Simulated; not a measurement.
Start from HgS in the zinc blende structure (space group F-43m, No. 216; a = 5.8119 Å). Axes: x, y, z lie along the cube axes.

Structures relaxed with Kohn–Sham DFT with the LDA functional, run with PAW and 420 eV plane waves, no SOC.

Base:

Simulated powder pattern, Cu Kα, λ = 1.54184 Å (kinematic, ideal powder, no thermal factors, no anomalous dispersion; the 10 strongest lines at most, above 2 %, up to 2θ = 90°):

| 2θ (°) | I/Imax (%) | hkl |
|---|---|---|
| 26.56 | 100 | (111) |
| 30.77 | 35 | (200) |
| 44.07 | 51 | (220) |
| 52.20 | 48 | (311) |
| 54.71 | 9.9 | (222) |
| 64.09 | 8.5 | (400) |
| 70.65 | 20 | (331) |
| 72.77 | 13 | (420) |
| 81.06 | 18 | (422) |
| 87.14 | 16 | (333) |

After one change:

Simulated powder pattern, Cu Kα, λ = 1.54184 Å (kinematic, ideal powder, no thermal factors, no anomalous dispersion; the 10 strongest lines at most, above 2 %, up to 2θ = 90°):

| 2θ (°) | I/Imax (%) |
|---|---|
| 26.59 | 100 |
| 30.52 | 12 |
| 30.93 | 23 |
| 44.01 | 34 |
| 44.30 | 17 |
| 51.89 | 16 |
| 52.42 | 32 |
| 54.75 | 9.9 |
| 70.56 | 13 |
| 81.34 | 12 |

### Question
Name the change that was made.
A) biaxial strain +1.00 %, plane normal [001], relaxed out of plane
B) biaxial strain −0.50 %, plane normal [001], relaxed out of plane
C) biaxial strain +1.50 %, plane normal [001], relaxed out of plane
D) biaxial strain +3.00 %, plane normal [001], relaxed out of plane

### Answer
B, biaxial strain −0.50 %, plane normal [001], relaxed out of plane. Its volume per atom is 24.49 Å³ against 24.54 Å³, and its space group is I-4m2 (No. 119).

Whether these cells are dynamically stable was not tested. The final runs are not spin-polarised.
